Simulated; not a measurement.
## NiSb in the NiAs type structure (space group P6_3/mmc, No. 194; non-magnetic)

```
NiSb
1.0
    3.97588     0.00000     0.00000
   -1.98794     3.44321     0.00000
    0.00000     0.00000     5.16003
Ni Sb
2 2
Direct
  0.00000   0.00000   0.00000
  0.00000   0.00000   0.50000
  0.33333   0.66667   0.25000
  0.66667   0.33333   0.75000
```

Calculations: plane-wave PAW DFT at the PBE level (unnamed code 420 eV), no SOC. k-mesh 14×14×9 (Γ-centred); smearing 0.05 eV (Fermi–Dirac).

- Volume per atom: 17.66 Å³
- Density: 8.48 g/cm³
- Band gap: zero
- Total energy: -6162.363 eV/atom (σ→0; compares only within this code and set-up)

Whether these cells are dynamically stable was not tested. Seeded moments were not kept for the base. All final runs are without spin polarisation.
